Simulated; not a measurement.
Worked calculations on one periodic cell of amorphous hafnia (Hf18O35): Hf18O35, 53 atoms, volume 685.9 Å³, made by a melt-quench on the CHGNet potential and relaxed with DFT. O atoms were pushed apart under 1.9 Å during the dynamics, to hinder bonds among them. It is a model cell: composition and starting density were chosen by hand, and all elements were melted together. Cycles of charging were run to anneal it. These are PBE, scalar-relativistic without spin-orbit coupling (plane waves to 420 eV, PAW) values and carry that method's errors. Sampling: a 2×2×2 Γ-centred mesh; Fermi-Dirac width 0.02 eV; no spin polarisation. Its volume was held where the quench left it, its shape was free, and it stands at a mean pressure of -2.5 GPa with stress components up to 2.6 GPa; the relaxation ran on the zone centre alone. Its density went from a set 9.13 to 9.13 g/cm³. The cell is small and was quenched far faster than a real film, so it is one sample of the glass.

Q: Count formal charges (Hf +4, O -2). What does the count lead one to expect at the Fermi level, and what does the calculation give?

A: 18 × (+4) + 35 × (-2) = +2. 2 electrons are left on cation states, in cation-cation bonds, defect levels or the conduction band. On this mesh the highest filled and lowest empty level lie 1.18 eV apart, which parts defect or band states and needn't be the band gap.

Four energies for an added electron at PBE on the zone centre alone (charged cells in a uniform background, spin-polarised): neutral at the neutral geometry -302945.086 eV; charged at the neutral geometry -302929.961 eV; charged and relaxed -302930.184 eV; neutral at the charged geometry -302944.722 eV.

Q: Find the two relaxation energies and their sum, the reorganisation energy.

A: On charging: -302929.961 − (-302930.184) = 0.223 eV. On discharging: -302944.722 − (-302945.086) = 0.364 eV. The sum is 0.587 eV. The carrier's level spreads over 9 of the 53 atoms' worth, so it counts as partly localised, most on one Hf atom with neighbours O 1.98 Å, O 2.09 Å, O 2.14 Å, O 2.16 Å, O 2.17 Å, O 2.28 Å (neutral geometry). The values are uncorrected: the image energy of a point charge in this cell, 2.84 × 14.40 / (2 × 8.8) = 2.3 eV before screening, is screened by electrons alone at the fixed geometry and by ions too after relaxing, and the carrier can be spread before it relaxes, so the charging term can be off by up to that value times 1/ε∞, some tenths of an eV. The discharging term compares two neutral cells and holds no image energy itself, though the charged geometry it starts from was relaxed without a correction. PBE's self-interaction favours spread-out carriers, so a hybrid can localise more.
